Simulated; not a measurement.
Consider a (001) superlattice of 4 unit cells of SrTiO3 and 4 of KTaO3 (both in the cubic perovskite type), in-plane lattice that of SrTiO3 strained by +3 %; the cell holds Sr4O24Ti4K4Ta4 (untilted, as the cell's symmetry holds it, where a distortion can lie lower). Offsets are the edge of KTaO3 less that of SrTiO3. The two interfaces are unlike (TiO2/KO and SrO/TaO2) and polar, so fields tilt the bands within the layers by about as much as the offsets. One pair of offsets is given for the whole cell, and the local alignment at either interface can differ from it.

Levels used, each named beside its values: PBE (plane waves to 420 eV, PAW); HSE06 (plane waves to 420 eV, PAW). Geometries and values that name no level are of the first. No spin–orbit coupling; the runs are not spin-polarised. Its k-point mesh 9×9×1, Fermi–Dirac width 0.05 eV. HSE06 ran on meshes of its own (5×5×5); its edges and gaps are taken over the mesh and over extra points off it, mostly where PBE has its edges.

Predict its period and band alignment.


| Property | Value |
|---|---|
| period | 31.71 Å |
| in-plane lattice vector | 4.055 Å |
| strain of bulk SrTiO3 held on this lattice, in plane and along the normal | +3.00 %, then -1.70 % |
| strain of bulk KTaO3 held on this lattice, in plane and along the normal | +0.74 %, then -0.28 % |
| slope of the mean potential energy in SrTiO3 | +2.4 MV/cm × e |
| slope of the mean potential energy in KTaO3 | -1.5 MV/cm × e |
| valence offset, KTaO3 less SrTiO3 (PBE) | -0.25 eV |
| conduction offset, KTaO3 less SrTiO3 (PBE) | +0.16 eV |
| alignment (PBE) | type I (straddling) |
| valence offset, KTaO3 less SrTiO3 (HSE06 edges on the PBE line-up) | -0.32 eV |
| conduction offset, KTaO3 less SrTiO3 (HSE06 edges on the PBE line-up) | -0.04 eV |
